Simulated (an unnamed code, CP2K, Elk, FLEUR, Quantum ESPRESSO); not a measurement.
## One structure in several programs: CsLuS₂ (P6_3/mmc, 8 atoms in the cell)

Self-consistent single point.

```yaml
crystal:
  lattice:
    - [3.98921, 0.00000, 0.00000]
    - [-1.99460, 3.45476, 0.00000]
    - [0.00000, 0.00000, 16.05658]
  atoms:
    - { symbol: Cs, position: [0.33333, 0.66667, 0.25000] }
    - { symbol: Cs, position: [0.66667, 0.33333, 0.75000] }
    - { symbol: Lu, position: [0.00000, 0.00000, 0.50000] }
    - { symbol: Lu, position: [0.00000, 0.00000, 0.00000] }
    - { symbol: S, position: [0.33333, 0.66667, 0.91088] }
    - { symbol: S, position: [0.66667, 0.33333, 0.08912] }
    - { symbol: S, position: [0.66667, 0.33333, 0.41088] }
    - { symbol: S, position: [0.33333, 0.66667, 0.58912] }
```

Shared settings, as the unnamed code writes them: kpoints.mp_grid.grid = 5 5 1; scf.occupations.method = fixed. Potentials and cutoffs stand in the table.

| code | model | pressure (GPa) | largest force (eV/Å) | gap on the mesh (eV) | cutoff |
|---|---|---|---|---|---|
| Elk | PBEsol, all-electron FP-LAPW, Elk's shipped species files, default APW+lo basis | – | – | 2.080 | rgkmax 7 |
| CP2K | PBEsol, GPW, DZVP-MOLOPT-SR-GTH basis, GTH-PBE potentials (GTH_POTENTIALS) | -1.34 | 0.020 | 2.237 | grid 500 Ry |
| unnamed code | PBEsol, PAW files made with PBE | -1.55 | 0.038 | 2.097 | default |
| FLEUR | PBEsol, all-electron FLAPW (FLEUR), scalar-relativistic valence | – | – | 2.099 | Kmax 4.3 1/bohr |
| Quantum ESPRESSO | PBEsol, PseudoDojo standard norm-conserving (PBESOL) pseudopotentials | -1.61 | 0.032 | 2.098 | 100 Ry |

A dash marks a value that a program does not give, or that is left out as unsure.

Gaps are read on the mesh.

On the unnamed code's run: spin-orbit coupling is off.

The spread over the programs that give each value: pressure within 0.27 GPa; largest force within 0.018 eV/Å; gap on the mesh within 0.157 eV.

CP2K uses small atom-centred bases, whose incompleteness enters pressures, forces and empty levels differently from a plane-wave cutoff. Elk and FLEUR treat all electrons, but the usual bases taken here (sphere radii, linearisation, local orbitals, empty states) were not tested for convergence, so the values are no reference for the others. The unnamed code's pressure is given at a fixed set of plane waves, as the other plane-wave codes print theirs. In the gap, CP2K (by 0.139) lies more than 0.12 eV from the median of the plane-wave programs.

The starting cell comes from a database of computed structures (which also holds hypothetical and non-ambient phases and stackings), without a prior relaxation at this level.

Keys are those of the unnamed code.
